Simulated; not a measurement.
The parent structure is KMgF$_{3}$ in the cubic perovskite structure (space group Pm-3m, No. 221; a = 3.9913 Å). Axes: x, y, z lie along the cube axes.

The values are results of an electronic-structure code, PBEsol, PAW, cutoff 420 eV, no SOC, not measurements.

One thing is altered: an isotropic linear strain of +2.40 %, atoms relaxed at fixed cell.

Problem. Predict the stress tensor and what it implies for the stiffness.

Solution. Stress of the strained cell less that of the base (GPa, compression positive):
```
  -4.39    0.00    0.00
   0.00   -4.39    0.00
   0.00    0.00   -4.39
```

Then B = −ΔP/(ΔV/V₀) with ΔV/V₀ = 0.0737 gives secant stiffness values (nonlinear terms included at this strain): B ≈ 60 GPa.

As a check, the harmonic strain energy −½ V₀ Δσ:ε is 13 meV/atom; the computed energy rise is 14 meV/atom.

No phonon test of stability was made.
